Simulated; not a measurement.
A geometry from early in the relaxation of a constructed model of the (111) surface of fcc Ag, a layer of Mn in place of the second plane (bottom of the slab: a bare face, its two planes held).

```xyz
6
Lattice="2.9334 0.0000 0.0000 -1.4667 2.5404 0.0000 0.0000 0.0000 28.0000" Properties=species:S:1:pos:R:3 pbc="T T T"
Ag     0.0000     1.6936     8.0483
Ag     1.4667     0.8468    10.4434
Ag     0.0000     0.0000    12.8608
Ag     0.0000     1.6936    15.3201
Mn     1.4667     0.8468    17.5413
Ag     0.0000     0.0000    19.7579
```

Slab: 6 atoms, 11.9 Å thick at the start with caps and adatoms (thin: gaps and levels are the slab's own); k 15x15x1, smearing 0.1 eV, dipole-corrected; one frame; held to the start's symmetry, so lower structures may exist; spin-polarised, no spin-orbit, no U.

**Question.** Which of the free atoms feel forces over three tenths of the largest with PBE, and what are they? Held atoms (counted from 1): 1, 2.

**Answer.** 

| atom | Fx (eV/Å) | Fy | Fz |
|---|---|---|---|
| Ag4 | 0.00 | 0.00 | -0.20 |
